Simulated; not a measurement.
```
HgSe
1.0
   -0.02864     3.21622     3.16301
    3.05346     0.02050     3.11387
    2.99697     3.11059     0.07700
Se Hg
1 1
Direct
  0.74296   0.75030   0.75949
  0.00704   0.99970   0.99051
```

No spin polarisation.

Computed with Kohn–Sham DFT with the PBE functional, run with PAW and 420 eV plane waves, no SOC. Settings: 13×13×13 k-points, 0.05 eV Fermi–Dirac smearing.

Predict the space group, band gap and pressure.


* **Space group**: P1 (No. 1)
* **Band gap**: zero
* **Pressure (mean of the normal stresses, compression positive)**: 1.4 GPa

Spin-orbit coupling, missing from the scalar runs, can matter with Hg. The cells carry an imposed strain or load. Whether these cells are dynamically stable was not tested. The final runs are not spin-polarised. The cell was made from HgSe in the zinc blende structure (space group F-43m, No. 216) by this change: strain tensor (xx, yy, zz, yz, xz, xy) = (−2.89, +0.74, −0.96, +2.02, +0.45, −1.36) %. Gaps under 0.05 eV, about the width of the smearing, are given as zero. The zero or small gap of HgSe can change with the level of theory.
